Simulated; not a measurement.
**A computed series for CoSi2: element substitutions**

Base system: CoSi2 (space group Fm-3m, No. 225; a = 5.315 Å).

Each row replaces one element on all its sites; cell and atoms are relaxed.

Calculations: r2SCAN, PAW, 500 eV (no spin-orbit coupling).

```
change      density  shortest interatomic distance
-------  ----------  -----------------------------
base     5.09 g/cm³                        2.301 Å
Si → C   5.82 g/cm³                        1.974 Å
Co → Tl  5.93 g/cm³                        2.872 Å
Co → Ni  4.88 g/cm³                            [?]
Co → Hg  6.69 g/cm³                            [?]
```

Some entries are withheld; estimate them.


- Co → Ni, shortest interatomic distance: 2.333 Å
- Co → Hg, shortest interatomic distance: 2.746 Å

Swap products start from the parent's structure and symmetry; they can be hypothetical, and stability was not tested. Starting moments died away in a run here; a magnetic solution may still exist. A cell with an odd electron count was run without spin polarisation.
